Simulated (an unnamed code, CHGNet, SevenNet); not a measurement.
# Lattice constant a of Ga (model structure, started from the diamond type, Fd-3m, No. 227, 2 atoms in the cell) at several levels of theory

No measured value is used here.

| level (code) | value (Å) |
|---|---|
| CHGNet 0.3.0 | 6.032 |
| CHGNet-r²SCAN | 5.890 |
| SevenNet-0 | 5.949 |
| LDA (unnamed code) | 5.679 |
| PBE (unnamed code) | 5.880 |
| PBEsol (unnamed code) | ___ |
| r²SCAN (unnamed code) | ___ |

Task: Complete the blanks.

Result: 
- PBEsol (unnamed code), value (Å): 5.759
- r²SCAN (unnamed code), value (Å): 5.777

CHGNet 0.3.0, CHGNet-r²SCAN, SevenNet-0: the cell moved over 20 % in volume from its start. Cutoffs differ between the levels. The unnamed code's density-functional and Hartree–Fock values are scalar-relativistic unless marked +SOC, with PAW data made under PBE.

Machine-learned potentials (CHGNet 0.3.0, CHGNet-r²SCAN, SevenNet-0) are trained on DFT data: a solid inside that data is no test of them.

A model structure was made by putting elements into a prototype or built by hand; it is no filed structure, need not be a known phase, and can be a saddle point held by its symmetry.
